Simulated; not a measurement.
Starting geometry of a relaxation of a model of amorphous B₆₀O₉₀, as a machine-learned potential (CHGNet) left it. It is a model cell: composition and starting density were chosen by hand, and all elements were melted together.

```
B2O3
1.0
   12.37274     0.00000     0.00000
    0.00000    12.37274     0.00000
    0.00000     0.00000    12.37274
B O
60 90
Direct
  0.99042   0.14239   0.01828
  0.16006   0.16457   0.75224
  0.18476   0.62724   0.44944
  0.95787   0.14503   0.75511
  0.02077   0.56743   0.89097
  0.48389   0.80681   0.26600
  0.74873   0.21061   0.11653
  0.61517   0.94545   0.29331
  0.92914   0.87707   0.55888
  0.80003   0.62520   0.34240
  0.21044   0.94614   0.60514
  0.82089   0.52213   0.17627
  0.95677   0.63257   0.70212
  0.14452   0.05393   0.45979
  0.99553   0.04955   0.34025
  0.19382   0.42419   0.41028
  0.27734   0.34584   0.96760
  0.67158   0.09337   0.51888
  0.19595   0.66472   0.06870
  0.02027   0.36408   0.46653
  0.88349   0.96605   0.73242
  0.49668   0.03670   0.55102
  0.36239   0.93476   0.96152
  0.29021   0.01007   0.78065
  0.10697   0.48449   0.05366
  0.32522   0.66491   0.74113
  0.61030   0.07554   0.04910
  0.37832   0.48135   0.40788
  0.84059   0.26813   0.94286
  0.62816   0.67206   0.41566
  0.78614   0.75687   0.48099
  0.11284   0.29010   0.04743
  0.10902   0.80810   0.49009
  0.90850   0.46517   0.59561
  0.01665   0.94011   0.05530
  0.35891   0.27899   0.12741
  0.83403   0.37924   0.43440
  0.56591   0.55545   0.93722
  0.16916   0.98274   0.28409
  0.53995   0.21852   0.58325
  0.66081   0.71873   0.86424
  0.18210   0.86360   0.13175
  0.45545   0.94419   0.39568
  0.67395   0.89331   0.98318
  0.87399   0.33363   0.75532
  0.31824   0.73804   0.92605
  0.41100   0.10184   0.06639
  0.83305   0.77708   0.77106
  0.43345   0.36298   0.67282
  0.88567   0.62570   0.02783
  0.71061   0.29706   0.29144
  0.63967   0.46485   0.10456
  0.42247   0.43771   0.85703
  0.46147   0.63404   0.31749
  0.78860   0.03360   0.35945
  0.22710   0.35184   0.69792
  0.36063   0.59300   0.56173
  0.15335   0.55340   0.73745
  0.52822   0.32758   0.20762
  0.84974   0.82135   0.05587
  0.36413   0.72294   0.82620
  0.08078   0.49332   0.94278
  0.93180   0.33148   0.40675
  0.60567   0.00879   0.55234
  0.40957   0.53669   0.31621
  0.68906   0.61207   0.34408
  0.63611   0.80859   0.92332
  0.46894   0.50049   0.93444
  0.51467   0.32111   0.61070
  0.51691   0.13635   0.05971
  0.82277   0.88685   0.78310
  0.64058   0.53378   0.01747
  0.75052   0.70876   0.79860
  0.53826   0.00528   0.34842
  0.12193   0.34264   0.42296
  0.18180   0.28993   0.95905
  0.35990   0.97622   0.85973
  0.74193   0.35196   0.37972
  0.38257   0.99705   0.05001
  0.72503   0.46789   0.17609
  0.15633   0.53069   0.40423
  0.86084   0.57147   0.26684
  0.77675   0.24543   0.21794
  0.34293   0.82750   0.98523
  0.88169   0.52978   0.08145
  0.46860   0.42692   0.75750
  0.15887   0.26842   0.71514
  0.42348   0.97052   0.49848
  0.11992   0.71507   0.43135
  0.39285   0.62989   0.66162
  0.82431   0.71220   0.05899
  0.17853   0.04549   0.56549
  0.45827   0.70356   0.23030
  0.82643   0.83601   0.54698
  0.21378   0.64396   0.74122
  0.46405   0.13557   0.58962
  0.77189   0.27568   0.02952
  0.82504   0.45441   0.51404
  0.06195   0.00551   0.26122
  0.19110   0.85068   0.55064
  0.87681   0.06868   0.77091
  0.18665   0.75337   0.13220
  0.21425   0.02112   0.37861
  0.84854   0.70075   0.40807
  0.25160   0.65997   0.97165
  0.18361   0.45479   0.71298
  0.67615   0.73887   0.49008
  0.12675   0.92588   0.05679
  0.06353   0.11140   0.76950
  0.09362   0.38573   0.10192
  0.32695   0.38161   0.87591
  0.30199   0.40217   0.39896
  0.42340   0.29197   0.21513
  0.72183   0.96912   0.29689
  0.22676   0.91571   0.21916
  0.81994   0.33035   0.85475
  0.00836   0.85553   0.48547
  0.93146   0.20396   0.94608
  0.93066   0.58524   0.61178
  0.06629   0.19483   0.07993
  0.70201   0.11209   0.09841
  0.96836   0.03475   0.02463
  0.04049   0.08591   0.43613
  0.25571   0.11520   0.78071
  0.33260   0.17504   0.09428
  0.41499   0.51145   0.51026
  0.58142   0.85371   0.23717
  0.94846   0.94510   0.64407
  0.32298   0.36504   0.06769
  0.32740   0.33794   0.65342
  0.41749   0.85554   0.34169
  0.03976   0.57590   0.77623
  0.94758   0.63585   0.93402
  0.51842   0.66790   0.40876
  0.64338   0.19721   0.54677
  0.55374   0.39846   0.12443
  0.01061   0.41619   0.56228
  0.27343   0.64159   0.51448
  0.95420   0.84991   0.07720
  0.58950   0.63370   0.86394
  0.86758   0.42721   0.70074
  0.59963   0.28695   0.27901
  0.88888   0.04964   0.31715
  0.93130   0.24538   0.71941
  0.60597   0.98106   0.99138
  0.77122   0.89595   0.03621
  0.14682   0.57137   0.10713
  0.26293   0.93613   0.70206
  0.76185   0.07797   0.45723
  0.93042   0.73383   0.73637
```

These are PBE-D3(BJ), scalar-relativistic without spin-orbit coupling (plane waves to 420 eV, PAW) values and carry that method's errors. Sampling: the zone centre alone; Fermi-Dirac width 0.02 eV; no spin polarisation. The cell may change its volume and shape.

Neighbours within B-B 1.97 Å, B-O 1.68 Å, O-O 1.58 Å count as bonded. Two cations that share two anions don't count as bonded, nor two that share one unless they lie closer than B-B 1.80 Å.

Q: What does the relaxation do?

A: The energy falls by 7 meV/atom in 50 steps, and the largest force component goes from 0.41 to 0.010 eV/Å. The calculation finished and met its thresholds. The volume changes by +7.3 %, to 2031.7 Å³ (the energy change holds a step of up to some meV/atom where a fresh plane-wave basis is taken at the new cell). Stress components of up to 0.1 GPa stay. Mean coordination at one set of cut-offs (metal atoms count anions alone where O, N, F or Cl are present): B 3.02 to 3.02, O 2.01 to 2.01.

Q: Which 12 atoms move most, and how (Å, apart from the cell's own change and a common shift)?

A: 
```
atom     dx     dy     dz
----  -----  -----  -----
O88   -0.08   0.87  -2.32
B22   -0.40   0.60  -1.86
B43    0.29   0.27  -1.71
O96   -0.41   0.45  -1.61
O64   -0.63   0.36  -1.51
O74    0.54  -0.12  -1.47
O131   0.34   0.04  -1.21
O125   0.70   0.11  -0.56
O127   0.54  -0.53   0.28
B40   -0.49   0.05  -0.62
B18   -0.48   0.18  -0.59
B47    0.63   0.07  -0.33
```
